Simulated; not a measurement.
Start of a relaxation of LaScO3/KTaO3 cubic perovskite (001) superlattice K4La4Sc5Ta3O24 on KTaO3, with like interfaces (LaScO3 held in this type, which need not be the stable form; untilted and non-polar, as the cell's symmetry holds it, where a distortion can lie lower):

```xyz
40
Lattice="4.0246 0.0000 0.0000 0.0000 4.0246 0.0000 0.0000 0.0000 32.5788" Properties=species:S:1:pos:R:3 pbc="T T T"
La     0.0000     0.0000     2.0547
O      2.0123     2.0123     2.0547
Sc     2.0123     2.0123     4.1095
O      2.0123     0.0000     4.1095
O      0.0000     2.0123     4.1095
La     0.0000     0.0000     6.1642
O      2.0123     2.0123     6.1642
Sc     2.0123     2.0123     8.2190
O      2.0123     0.0000     8.2190
O      0.0000     2.0123     8.2190
La     0.0000     0.0000    10.2737
O      2.0123     2.0123    10.2737
Sc     2.0123     2.0123    12.3285
O      2.0123     0.0000    12.3285
O      0.0000     2.0123    12.3285
La     0.0000     0.0000    14.3832
O      2.0123     2.0123    14.3832
Sc     2.0123     2.0123    16.4379
O      2.0123     0.0000    16.4379
O      0.0000     2.0123    16.4379
K      0.0000     0.0000    18.4715
O      2.0123     2.0123    18.4715
Ta     2.0123     2.0123    20.4838
O      2.0123     0.0000    20.4838
O      0.0000     2.0123    20.4838
K      0.0000     0.0000    22.4960
O      2.0123     2.0123    22.4960
Ta     2.0123     2.0123    24.5083
O      2.0123     0.0000    24.5083
O      0.0000     2.0123    24.5083
K      0.0000     0.0000    26.5206
O      2.0123     2.0123    26.5206
Ta     2.0123     2.0123    28.5329
O      2.0123     0.0000    28.5329
O      0.0000     2.0123    28.5329
K      0.0000     0.0000    30.5452
O      2.0123     2.0123    30.5452
Sc     2.0123     2.0123     0.0000
O      2.0123     0.0000     0.0000
O      0.0000     2.0123     0.0000
```

Calculation: PBE (plane waves to 420 eV, PAW). Scalar-relativistic, without spin–orbit coupling; the runs are not spin-polarised. Its k-point mesh 9×9×1, Fermi–Dirac width 0.05 eV.

Held fixed: cell quantities a, b, angles; free forces relaxed under 0.02 eV/Å.

Problem. What does it relax into, and how much energy is released?

Solution. The energy falls by 2.449 eV, and the end has space group P4/mmm, which the start had and the run cannot lower.

```xyz
40
Lattice="4.0246 0.0000 0.0000 0.0000 4.0246 0.0000 0.0000 0.0000 33.4159" Properties=species:S:1:pos:R:3 pbc="T T T"
La     0.0000     0.0000     1.6783
O      2.0123     2.0123     2.1760
Sc     2.0123     2.0123     4.1934
O      2.0123     0.0000     4.5792
O      0.0000     2.0123     4.5792
La     0.0000     0.0000     6.1540
O      2.0123     2.0123     6.3837
Sc     2.0123     2.0123     8.4301
O      2.0123     0.0000     8.4301
O      0.0000     2.0123     8.4301
La     0.0000     0.0000    10.7063
O      2.0123     2.0123    10.4766
Sc     2.0123     2.0123    12.6669
O      2.0123     0.0000    12.2811
O      0.0000     2.0123    12.2811
La     0.0000     0.0000    15.1820
O      2.0123     2.0123    14.6843
Sc     2.0123     2.0123    17.0461
O      2.0123     0.0000    16.6195
O      0.0000     2.0123    16.6195
K      0.0000     0.0000    19.0805
O      2.0123     2.0123    19.1203
Ta     2.0123     2.0123    21.0754
O      2.0123     0.0000    21.1163
O      0.0000     2.0123    21.1163
K      0.0000     0.0000    23.1183
O      2.0123     2.0123    23.1364
Ta     2.0123     2.0123    25.1381
O      2.0123     0.0000    25.1381
O      0.0000     2.0123    25.1381
K      0.0000     0.0000    27.1579
O      2.0123     2.0123    27.1398
Ta     2.0123     2.0123    29.2008
O      2.0123     0.0000    29.1599
O      0.0000     2.0123    29.1599
K      0.0000     0.0000    31.1956
O      2.0123     2.0123    31.1559
Sc     2.0123     2.0123    -0.1858
O      2.0123     0.0000     0.2408
O      0.0000     2.0123     0.2408
```
